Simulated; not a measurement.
Here is the system:

End structure of OH on the 1x1 (0001) surface of hcp Ru, one in a 2x2 cell, started at the site 'top Ru':

```yaml
crystal:
  lattice:
    - [5.44280, 0.00000, 0.00000]
    - [-2.72140, 4.71360, 0.00000]
    - [0.00000, 0.00000, 25.50000]
  atoms:
    - { symbol: Ru, position: [0.33333, 0.16667, 0.37633] }
    - { symbol: Ru, position: [0.33333, 0.66667, 0.37633] }
    - { symbol: Ru, position: [0.83333, 0.16667, 0.37633] }
    - { symbol: Ru, position: [0.83333, 0.66667, 0.37633] }
    - { symbol: Ru, position: [0.16667, 0.33333, 0.45766] }
    - { symbol: Ru, position: [0.16667, 0.83333, 0.45766] }
    - { symbol: Ru, position: [0.66667, 0.33333, 0.45766] }
    - { symbol: Ru, position: [0.66667, 0.83333, 0.45766] }
    - { symbol: Ru, position: [0.33462, 0.16786, 0.54234] }
    - { symbol: Ru, position: [0.33579, 0.66415, 0.54280] }
    - { symbol: Ru, position: [0.83421, 0.16578, 0.54206] }
    - { symbol: Ru, position: [0.83209, 0.66533, 0.54234] }
    - { symbol: Ru, position: [0.15932, 0.32270, 0.62513] }
    - { symbol: Ru, position: [0.17074, 0.82924, 0.62196] }
    - { symbol: Ru, position: [0.66544, 0.33452, 0.62288] }
    - { symbol: Ru, position: [0.67725, 0.84066, 0.62513] }
    - { symbol: O, position: [0.91573, 0.08398, 0.69177] }
    - { symbol: H, position: [0.00271, 0.99661, 0.71239] }
```

Slab: 18 atoms, 6.3 Å thick at the start under the adsorbate (thin: gaps and levels are the slab's own); k 6x6x1, smearing 0.1 eV, dipole-corrected; 8 atoms held, the rest relaxed; no symmetry held; spin-polarised, no spin-orbit, no U, no dispersion correction. The starting moment vanished. At the end it is bonded to 2 Ru. In PBE it is, or lies within 0.03 eV of, the lowest of the starts that converged.

A negative adsorption energy means that the adsorbate is more stable on the surface than in its reference.

Problem. Give the change of the work function at the level the program with PBE.

Solution. -0.61 eV

Problem. Estimate the work function of the top face that PBE returns for this input.

Solution. 4.39 eV

Problem. What change of the step from the bottom to the top vacuum level, against the clean slab does PBE give?

Solution. -0.59 eV

Problem. What adsorption energy against H2O(g) − ½ H2(g) does PBE give?

Solution. -0.097 eV
